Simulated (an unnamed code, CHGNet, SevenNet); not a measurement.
C axis length of MoS₂ (R3m, No. 160, 3 atoms in the cell; start mp-1434; the layered 3R polytype) at several levels of theory

No measured value is used here.

```
level (code)          value (Å)
-------------------  ----------
CHGNet-r²SCAN            19.570
SevenNet-0               21.398
SevenNet-l3i5            22.706
LDA (unnamed code)             17.978
PBE (unnamed code)             22.163
PBEsol (unnamed code)      (withheld)
PBE-D3(BJ) (unnamed code)      17.993
PBE-D4 (unnamed code)      (withheld)
```

**Question.** What belongs in the gaps?

**Answer.** 
- PBEsol (unnamed code), value (Å): 18.853
- PBE-D4 (unnamed code), value (Å): 18.114

The crystal itself was run without spin with LDA, PBE, PBEsol, PBE-D3(BJ), PBE-D4; a magnetic state was not tried in these runs. CHGNet-r²SCAN, SevenNet-0, SevenNet-l3i5, LDA, PBE, PBEsol, PBE-D3(BJ), PBE-D4: the relaxation could not lower the start's symmetry, so the cell can be a saddle point above a distorted one. SevenNet-0 and SevenNet-l3i5 were trained on PBE and PBE+U data and, like PBE without a dispersion term, give a long c axis, since the layers are barely bound. The unnamed code's density-functional and Hartree–Fock values are scalar-relativistic unless marked +SOC, with PAW data made under PBE.

Machine-learned potentials (CHGNet-r²SCAN, SevenNet-0, SevenNet-l3i5) are trained on DFT data: a solid inside that data is no test of them.

A start named mp-… is a Materials Project structure, which need not be a measured phase.
